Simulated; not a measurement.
A periodic model of molten Si$_{20}$Al$_{4}$O$_{46}$: The frame is taken from the liquid, at a set temperature of 3400 K (mean kinetic temperature of the stretch 3246 K), run with the CHGNet potential and a short-range wall. O atoms were pushed apart under 1.9 Å during the dynamics, to hinder bonds among them. The volume is set by the preparation, not predicted. It is a model cell: composition and starting density were chosen by hand, and all elements were melted together. The stretch lasted under a few ps.

```xyz
70
Lattice="9.9296 0.0000 0.0000 0.0000 9.9296 0.0000 0.0000 0.0000 9.9296" Properties=species:S:1:pos:R:3 pbc="T T T"
Si     4.8738     0.3208     6.1889
Si     0.1767     1.8836     7.0545
Si     3.9411     9.0614     3.7327
Si     1.4538     3.2859     1.9561
Si     1.4542     7.1643     0.4323
Si     7.5083     6.1530     6.7262
Si     2.7365     5.4012     5.6970
Si     1.2430     6.9212     3.4315
Si     0.0804     2.1899     4.3049
Si     3.2698     2.1076     8.4120
Si     5.4532     5.4691     1.1526
Si     6.3096     8.5766     8.1739
Si     9.6841     9.3509     4.2490
Si     3.7855     5.5789     8.5293
Si     9.0275     2.0733     2.2115
Si     4.1858     3.8951     3.3421
Si     7.0372     7.8190     4.2412
Si     7.8811     0.2827     6.2229
Si     7.6003     3.0852     7.7073
Si     1.1979     0.2227     1.5297
Al     4.5580     1.2490     1.3807
Al     7.9488     3.7107     0.6991
Al     6.2144     8.0495     1.4345
Al     0.3328     5.7195     8.0479
O      9.8702     6.6198     9.5943
O      3.8038     0.2332     5.1003
O      4.4185     2.4152     2.7895
O      0.4941     3.4529     0.7406
O      1.6453     8.8485     0.7444
O      3.1999     4.0562     4.5988
O      0.2041     7.7957     4.1154
O      6.6806     6.7614     7.8644
O      1.2444     2.9926     3.3880
O      0.0737     9.7311     2.7865
O      8.1172     8.8570     4.8934
O      7.1991     6.6400     5.1935
O      1.3497     6.6155     2.0694
O      9.7562     1.0650     1.0587
O      1.8908     1.9359     7.5179
O      2.3905     1.2141     1.8548
O      7.7108     2.7164     1.8892
O      7.1434     5.4543     0.9731
O      2.9334     4.1051     2.0622
O      5.5707     8.4802     3.6910
O      2.5738     8.1327     3.5560
O      6.8848     3.1489     9.3348
O      7.7230     9.2622     7.4757
O      9.2335     2.7732     8.3852
O      1.5478     5.9943     4.7787
O      5.0277     5.0158     2.6682
O      7.5956     1.9625     6.3754
O      3.8966     3.8043     8.2853
O      6.4653     0.4058     5.3457
O      2.4612     6.5391     8.9520
O      4.7576     6.9990     1.4358
O      4.0353     1.4746     9.7135
O      0.9386     0.7419     4.4647
O      3.6978     6.2168     6.8470
O      0.2522     3.0786     5.8724
O      7.1314     4.5111     6.7167
O      7.4372     7.9972     2.6217
O      4.5020     9.7884     2.4972
O      4.8305     8.9136     7.2783
O      9.1114     6.3628     6.9044
O      8.5606     1.6479     4.0131
O      9.4507     0.8111     6.2101
O      4.8187     5.5841     9.6667
O      1.7705     5.0084     7.1848
O      4.0271     1.4711     7.0980
O      6.0822     8.8791     9.7573
```

Method: PBE, scalar-relativistic without spin-orbit coupling (plane waves to 420 eV, PAW). Sampling: the zone centre alone; Fermi-Dirac width 0.1 eV; no spin polarisation.

Problem. What static pressure (without the ions' kinetic part) does the frame have on this sampling and cutoff?

Solution. 1.36 GPa

Problem. Give the forces on the atoms.

Solution. 
| atom | Fx | Fy | Fz |
|---|---|---|---|
| Si1 | 1.76 | 1.28 | 3.28 |
| Si2 | 4.86 | 8.00 | 3.59 |
| Si3 | -0.52 | -0.95 | 2.72 |
| Si4 | 7.93 | 1.60 | -5.51 |
| Si5 | -1.64 | -0.33 | -1.89 |
| Si6 | 2.65 | -3.49 | -1.56 |
| Si7 | -1.84 | -2.49 | 3.74 |
| Si8 | 5.24 | 3.80 | 12.99 |
| Si9 | 5.86 | 0.73 | 7.09 |
| Si10 | 3.18 | 2.50 | -2.83 |
| Si11 | 1.66 | 3.47 | 2.43 |
| Si12 | -0.62 | -2.12 | -1.34 |
| Si13 | 1.93 | -0.69 | 0.12 |
| Si14 | -3.70 | -3.48 | -4.97 |
| Si15 | 3.03 | -5.94 | -0.01 |
| Si16 | -4.02 | -2.75 | -3.25 |
| Si17 | -2.92 | 3.24 | -5.64 |
| Si18 | -3.23 | 2.23 | -1.54 |
| Si19 | -0.30 | 0.73 | -0.83 |
| Si20 | -2.42 | -0.04 | 2.46 |
| Al21 | -3.53 | 0.28 | 3.61 |
| Al22 | -1.35 | 6.32 | -6.02 |
| Al23 | -2.35 | 0.12 | 0.07 |
| Al24 | 1.51 | 0.98 | -1.33 |
| O25 | 3.30 | 0.17 | 0.78 |
| O26 | -2.21 | -3.02 | -5.23 |
| O27 | 2.77 | -0.86 | -0.10 |
| O28 | -2.58 | 1.23 | 0.32 |
| O29 | -0.06 | -3.23 | -1.95 |
| O30 | 1.28 | 2.49 | 3.48 |
| O31 | -3.56 | 1.32 | 2.15 |
| O32 | -3.02 | 5.23 | 3.02 |
| O33 | -3.95 | -0.89 | 6.80 |
| O34 | 0.06 | -1.39 | -4.93 |
| O35 | 4.47 | 3.88 | 1.23 |
| O36 | -0.74 | -2.52 | 1.10 |
| O37 | 0.22 | -3.53 | -13.87 |
| O38 | -1.50 | 2.06 | -1.18 |
| O39 | -4.41 | -0.83 | 1.62 |
| O40 | -1.16 | 1.44 | -0.87 |
| O41 | -3.73 | -1.26 | 2.63 |
| O42 | -0.80 | -2.20 | 0.35 |
| O43 | -3.22 | -0.25 | -1.23 |
| O44 | -0.49 | -3.14 | 4.50 |
| O45 | 1.79 | 0.44 | 0.42 |
| O46 | 1.41 | -0.15 | -3.00 |
| O47 | -1.80 | -1.36 | 2.69 |
| O48 | -0.63 | -0.68 | -2.89 |
| O49 | 0.74 | -0.08 | -1.45 |
| O50 | 2.80 | 0.36 | 0.49 |
| O51 | -1.36 | 3.38 | 4.86 |
| O52 | -1.83 | 0.00 | 0.83 |
| O53 | -4.38 | -1.03 | 1.87 |
| O54 | -1.13 | 1.31 | 4.08 |
| O55 | 2.59 | 1.14 | 0.62 |
| O56 | -0.59 | 0.28 | -0.64 |
| O57 | -0.17 | -0.01 | 1.96 |
| O58 | 1.95 | -0.77 | -0.82 |
| O59 | -0.56 | -1.62 | -2.84 |
| O60 | 1.19 | -1.64 | 2.01 |
| O61 | 2.43 | -1.30 | 0.08 |
| O62 | 0.22 | 3.28 | -6.30 |
| O63 | 3.67 | 0.37 | 0.54 |
| O64 | 0.03 | -0.60 | 0.60 |
| O65 | -1.56 | 0.78 | -3.63 |
| O66 | -0.76 | -7.11 | 0.12 |
| O67 | 0.90 | -1.20 | -1.88 |
| O68 | -1.40 | -0.28 | -1.21 |
| O69 | 3.52 | -0.88 | -0.51 |
| O70 | 1.08 | -0.35 | 0.01 |
(forces in eV/Å)
